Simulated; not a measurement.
Start of a relaxation of (CdS)6/(LiBr)6 rock salt (001) superlattice on BaO (CdS held in this type, which need not be the stable form):

```
CELL_PARAMETERS angstrom
      3.94120     0.00000     0.00000
      0.00000     3.94120     0.00000
      0.00000     0.00000    32.42890
ATOMIC_POSITIONS crystal
  Cd 0.00000 0.00000 0.00000
  S  0.50000 0.50000 0.00000
  Cd 0.50000 0.50000 0.08333
  S  0.00000 0.00000 0.08333
  Cd 0.00000 0.00000 0.16667
  S  0.50000 0.50000 0.16667
  Cd 0.50000 0.50000 0.25000
  S  0.00000 0.00000 0.25000
  Cd 0.00000 0.00000 0.33333
  S  0.50000 0.50000 0.33333
  Cd 0.50000 0.50000 0.41667
  S  0.00000 0.00000 0.41667
  Li 0.00000 0.00000 0.50000
  Br 0.50000 0.50000 0.50000
  Li 0.50000 0.50000 0.58333
  Br 0.00000 0.00000 0.58333
  Li 0.00000 0.00000 0.66667
  Br 0.50000 0.50000 0.66667
  Li 0.50000 0.50000 0.75000
  Br 0.00000 0.00000 0.75000
  Li 0.00000 0.00000 0.83333
  Br 0.50000 0.50000 0.83333
  Li 0.50000 0.50000 0.91667
  Br 0.00000 0.00000 0.91667
```

Method: PBE (plane waves to 420 eV, PAW). Spin–orbit coupling is left out. Its k-point mesh 8×8×1, Fermi–Dirac width 0.01 eV.

Held fixed: cell quantities a, b, angles; free forces relaxed under 0.02 eV/Å.

What does it relax into, and how much energy is released?

The energy falls by 0.197 eV, and the end has space group P4/nmm, which the start had and the run cannot lower.

```
CELL_PARAMETERS angstrom
      3.94120     0.00000     0.00000
      0.00000     3.94120     0.00000
      0.00000     0.00000    32.89410
ATOMIC_POSITIONS crystal
  Cd 0.00000 0.00000 0.00419
  S  0.50000 0.50000 0.00090
  Cd 0.50000 0.50000 0.08330
  S  0.00000 0.00000 0.08500
  Cd 0.00000 0.00000 0.16764
  S  0.50000 0.50000 0.16671
  Cd 0.50000 0.50000 0.24903
  S  0.00000 0.00000 0.24996
  Cd 0.00000 0.00000 0.33336
  S  0.50000 0.50000 0.33167
  Cd 0.50000 0.50000 0.41248
  S  0.00000 0.00000 0.41576
  Li 0.00000 0.00000 0.49548
  Br 0.50000 0.50000 0.50120
  Li 0.50000 0.50000 0.58547
  Br 0.00000 0.00000 0.58349
  Li 0.00000 0.00000 0.66610
  Br 0.50000 0.50000 0.66704
  Li 0.50000 0.50000 0.75056
  Br 0.00000 0.00000 0.74962
  Li 0.00000 0.00000 0.83120
  Br 0.50000 0.50000 0.83317
  Li 0.50000 0.50000 0.92118
  Br 0.00000 0.00000 0.91546
```
